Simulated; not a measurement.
Start of a relaxation of (AlN)3/(ZnO)5 wurtzite (11-20) superlattice on ZnO:

```yaml
crystal:
  lattice:
    - [5.68024, 0.00000, 0.00000]
    - [0.00000, 5.29381, 0.00000]
    - [0.00000, 0.00000, 12.70036]
  atoms:
    - { symbol: Al, position: [0.00000, 0.00000, 0.00000] }
    - { symbol: N, position: [0.00000, 0.37600, 0.00000] }
    - { symbol: Al, position: [0.66667, 0.50000, 0.00000] }
    - { symbol: N, position: [0.66667, 0.87600, 0.00000] }
    - { symbol: Al, position: [0.50000, 0.00000, 0.11815] }
    - { symbol: N, position: [0.50000, 0.37600, 0.11815] }
    - { symbol: Al, position: [0.16667, 0.50000, 0.11815] }
    - { symbol: N, position: [0.16667, 0.87600, 0.11815] }
    - { symbol: Al, position: [0.00000, 0.00000, 0.23630] }
    - { symbol: N, position: [0.00000, 0.37600, 0.23630] }
    - { symbol: Al, position: [0.66667, 0.50000, 0.23630] }
    - { symbol: N, position: [0.66667, 0.87600, 0.23630] }
    - { symbol: Zn, position: [0.50000, 0.00000, 0.35993] }
    - { symbol: O, position: [0.50000, 0.37600, 0.35993] }
    - { symbol: Zn, position: [0.16667, 0.50000, 0.35993] }
    - { symbol: O, position: [0.16667, 0.87600, 0.35993] }
    - { symbol: Zn, position: [0.00000, 0.00000, 0.48904] }
    - { symbol: O, position: [0.00000, 0.37600, 0.48904] }
    - { symbol: Zn, position: [0.66667, 0.50000, 0.48904] }
    - { symbol: O, position: [0.66667, 0.87600, 0.48904] }
    - { symbol: Zn, position: [0.50000, 0.00000, 0.61815] }
    - { symbol: O, position: [0.50000, 0.37600, 0.61815] }
    - { symbol: Zn, position: [0.16667, 0.50000, 0.61815] }
    - { symbol: O, position: [0.16667, 0.87600, 0.61815] }
    - { symbol: Zn, position: [0.00000, 0.00000, 0.74726] }
    - { symbol: O, position: [0.00000, 0.37600, 0.74726] }
    - { symbol: Zn, position: [0.66667, 0.50000, 0.74726] }
    - { symbol: O, position: [0.66667, 0.87600, 0.74726] }
    - { symbol: Zn, position: [0.50000, 0.00000, 0.87637] }
    - { symbol: O, position: [0.50000, 0.37600, 0.87637] }
    - { symbol: Zn, position: [0.16667, 0.50000, 0.87637] }
    - { symbol: O, position: [0.16667, 0.87600, 0.87637] }
```

Method: PBE (plane waves to 420 eV, PAW). Scalar-relativistic, without spin–orbit coupling. Its k-point mesh 4×5×2, Fermi–Dirac width 0.01 eV.

Held fixed: cell quantities a, b, angles; free forces relaxed under 0.02 eV/Å.

Problem. What does it relax into, and how much energy is released?

Solution. The energy falls by 0.915 eV, and the end has space group Pmc2_1, which the start had and the run cannot lower.

```yaml
crystal:
  lattice:
    - [5.68024, 0.00000, 0.00000]
    - [0.00000, 5.29381, 0.00000]
    - [0.00000, 0.00000, 12.73423]
  atoms:
    - { symbol: Al, position: [0.99563, 0.99107, 0.00042] }
    - { symbol: N, position: [0.98391, 0.35483, 0.00254] }
    - { symbol: Al, position: [0.67104, 0.49107, 0.00042] }
    - { symbol: N, position: [0.68275, 0.85483, 0.00254] }
    - { symbol: Al, position: [0.50194, 0.98372, 0.11815] }
    - { symbol: N, position: [0.49031, 0.35924, 0.11815] }
    - { symbol: Al, position: [0.16473, 0.48372, 0.11815] }
    - { symbol: N, position: [0.17635, 0.85924, 0.11815] }
    - { symbol: Al, position: [0.99563, 0.99107, 0.23588] }
    - { symbol: N, position: [0.98391, 0.35483, 0.23376] }
    - { symbol: Al, position: [0.67104, 0.49107, 0.23588] }
    - { symbol: N, position: [0.68275, 0.85483, 0.23376] }
    - { symbol: Zn, position: [0.50774, 0.99375, 0.35548] }
    - { symbol: O, position: [0.51160, 0.39095, 0.35554] }
    - { symbol: Zn, position: [0.15893, 0.49375, 0.35548] }
    - { symbol: O, position: [0.15507, 0.89095, 0.35554] }
    - { symbol: Zn, position: [0.99599, 0.01022, 0.48914] }
    - { symbol: O, position: [0.00510, 0.38986, 0.49050] }
    - { symbol: Zn, position: [0.67067, 0.51022, 0.48914] }
    - { symbol: O, position: [0.66157, 0.88986, 0.49050] }
    - { symbol: Zn, position: [0.49611, 0.01227, 0.61815] }
    - { symbol: O, position: [0.50401, 0.39140, 0.61815] }
    - { symbol: Zn, position: [0.17056, 0.51227, 0.61815] }
    - { symbol: O, position: [0.16266, 0.89140, 0.61815] }
    - { symbol: Zn, position: [0.99599, 0.01022, 0.74716] }
    - { symbol: O, position: [0.00510, 0.38986, 0.74580] }
    - { symbol: Zn, position: [0.67067, 0.51022, 0.74716] }
    - { symbol: O, position: [0.66157, 0.88986, 0.74580] }
    - { symbol: Zn, position: [0.50774, 0.99375, 0.88082] }
    - { symbol: O, position: [0.51160, 0.39095, 0.88076] }
    - { symbol: Zn, position: [0.15893, 0.49375, 0.88082] }
    - { symbol: O, position: [0.15507, 0.89095, 0.88076] }
```
